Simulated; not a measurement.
Response to strain in NbCo2

The reference is NbCo2 in the cubic Laves (MgCu2 type) structure (space group Fd-3m, No. 227; a = 6.646 Å; non-magnetic). Axes: x, y, z lie along the cube axes.

Strains are applied to the cell and any free atomic positions relax.

Calculations: PBEsol, no SOC.

Candidates:
(a) tensor shear ε_xz = +1.34 %
(b) uniaxial strain ε_yy = +3.35 %
(c) isotropic strain +1.71 %

Notes on the quantities. energy relative to the base: free energy F.

**Question.** Order them by energy relative to the base, lowest first.

**Answer.** (a) tensor shear ε_xz = +1.34 % (+4.1 meV/atom), (b) uniaxial strain ε_yy = +3.35 % (+16 meV/atom), (c) isotropic strain +1.71 % (+25 meV/atom)

Without a gap, meshes like the base's 12×12×12 leave anisotropic stresses uncertain by several tenths of a GPa, and small strain energies with them. No phonon test of stability was made. Starting moments died away, wholly or in part, for the base; another magnetic solution may exist. All final runs are without spin polarisation.
